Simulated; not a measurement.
Starting structure for a constructed model of the (110) surface of bcc Ta, a pseudomorphic layer of Os in the host's stacking (bottom of the slab: a bare face, its two planes held).

```yaml
crystal:
  lattice:
    - [2.87436, 0.00000, 0.00000]
    - [-0.95812, 2.70998, 0.00000]
    - [0.00000, 0.00000, 31.00000]
  atoms:
    - { symbol: Ta, position: [0.50000, 0.50000, 0.26548] }
    - { symbol: Ta, position: [0.00000, 0.00000, 0.34118] }
    - { symbol: Ta, position: [0.50000, 0.50000, 0.41689] }
    - { symbol: Ta, position: [0.00000, 0.00000, 0.49260] }
    - { symbol: Ta, position: [0.50000, 0.50000, 0.56830] }
    - { symbol: Ta, position: [0.00000, 0.00000, 0.64401] }
    - { symbol: Os, position: [0.50000, 0.50000, 0.73452] }
```

All values below come from PBE (plane waves to 420 eV, PAW).

Model: 7-atom slab, 14.5 Å thick at the start, 14x14x1 mesh, Fermi-Dirac 0.1 eV, dipole correction, 2 atoms held, the rest relaxed; held to the start's symmetry, so lower structures may exist; no spin, no spin-orbit, no U. Held atoms (counted from 1): 1, 2.

Question: Which atoms move most when this structure relaxes, how far, and what energy is gained?

Answer: the energy falls by 1.69 eV. It is one candidate, not shown to be the stable structure of the face. Moves over a fifth of the largest (Å, atoms counted from 1):

| atom | Δx | Δy | Δz |
|---|---|---|---|
| Os7 | 0.00 | 0.00 | -0.83 |

Path of the relaxation:

| step | E − E_final (eV) | largest force component (eV/Å) |
|---|---|---|
| 1 | 1.686 | 2.514 |
| 2 | 0.836 | 2.515 |
| 3 | 0.248 | 1.515 |
| 4 | 0.055 | 0.613 |
| 5 | 0.003 | 0.055 |
| 6 | 0.000 | 0.013 |
